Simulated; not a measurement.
# Hypothetical diamond B: response to strain

Consider B in the diamond structure (space group Fd-3m, No. 227; a = 4.0521 Å; a hypothetical phase, not in the database extracts checked; relaxed with 0.1 eV smearing). Axes: x, y, z lie along the cube axes.

Strains are applied to the cell and any free atomic positions relax. Under uniaxial strain the other cell strains are held at zero.

Levels (PAW): PBE (420 eV, no spin-orbit coupling); PBEsol (420 eV, no SOC).

The base cell above is that of PBE; each level relaxes its own structures.

Notes on the quantities. energy relative to the base: free energy F.

```json
[
 {"case": "isotropic strain +2.44 %", "energy relative to the base, PBE": "+23 meV/atom", "energy relative to the base, PBEsol": "+24 meV/atom"},
 {"case": "uniaxial strain ε_xx = −0.71 %", "energy relative to the base, PBE": "+0.1 meV/atom", "energy relative to the base, PBEsol": "___"},
 {"case": "uniaxial strain ε_yy = +2.59 %", "energy relative to the base, PBE": "+1.9 meV/atom", "energy relative to the base, PBEsol": "___"}
]
```

### Question
Complete the table.

### Answer

- uniaxial strain ε_xx = −0.71 %, energy relative to the base, PBEsol: +0.2 meV/atom
- uniaxial strain ε_yy = +2.59 %, energy relative to the base, PBEsol: +1.9 meV/atom

The two levels differ by at most about 1 meV/atom. They put the cases in the same order.

Phonons were not computed, but uniaxial strain costs so little beside isotropic strain that the cubic cell looks unstable to a tetragonal shear.
